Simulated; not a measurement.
A computed series for BP: alloy series

Consider BP in the zinc blende structure (space group F-43m, No. 216).

Space group F-43m (No. 216); a = 4.5366 Å, b = 4.5366 Å, c = 4.5366 Å, α = 90.00°, β = 90.00°, γ = 90.00°

```json
[
 {"atom": "P", "site": "4c", "symmetry": "-43m", "x": "0.2500", "y": "0.2500", "z": "0.2500"},
 {"atom": "B", "site": "4a", "symmetry": "-43m", "x": "0.0000", "y": "0.0000", "z": "0.0000"}
]
```
(The calculation used a cell of 2 atoms; values per cell refer to that cell.)

The other end (x = 1) is AlP in the zinc blende structure (space group F-43m, No. 216): 20.56 Å³/atom, gap 1.93 eV.

Al replaces a fraction x of B; each row is one arrangement (x, atoms in the cell, starting space group or random), fully relaxed.

The values are results of DFT with r2SCAN, PAW potentials and a 500 eV plane-wave cutoff, no spin-orbit coupling, not measurements.

Candidates:
(a) x(Al) = 0.25, 8 atoms, P-43m
(b) x(Al) = 0.75, 8 atoms, I-42m
(c) x(Al) = 0.75, 8 atoms, Pmm2
(d) x(Al) = 0.5, 4 atoms, R3m
(e) x(Al) = 0.25, 8 atoms, I-42m

Question: Order them by mixing energy, lowest first.

Answer: (b) x(Al) = 0.75, 8 atoms, I-42m (+125 meV/atom), (c) x(Al) = 0.75, 8 atoms, Pmm2 (+157 meV/atom), (e) x(Al) = 0.25, 8 atoms, I-42m (+0.209 eV/atom), (a) x(Al) = 0.25, 8 atoms, P-43m (+0.272 eV/atom), (d) x(Al) = 0.5, 4 atoms, R3m (+0.317 eV/atom)

These are small ordered cells, not random alloys; other orderings at the same x differ. Whether these cells are dynamically stable was not tested.
